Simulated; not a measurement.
MoSi2 (C11b type), cell Si36Mo18, with the crystal as the starting point [in the run: it stayed crystalline; mean temperature 1137 K (target 1150 K)]; MD at a mean temperature of 1137 K and a mean pressure of -0.4 GPa, 9.3 ps sampled (in preparation the cell's angles were held), k-points: 2x2x2 mesh shifted by half a step, no spin polarisation or spin-orbit coupling.

Prepared at the same level. On the run's last frame a denser k-mesh moved the forces by 0.040 eV/Å rms, the static pressure by 0.09 GPa and the free energy by 2 meV/atom, which is about how far such values are converged. Warnings of the run: stress scf threshold loose, symmetry auto disabled.

Problem. Estimate the first peak of g(Mo-Si); volume per atom that PBE returns for this input.

Solution. 
| Property | Result |
|---|---|
| first peak of g(Mo-Si) | 2.63 Å, height 7.4 |
| volume per atom | 14.0 Å³ |
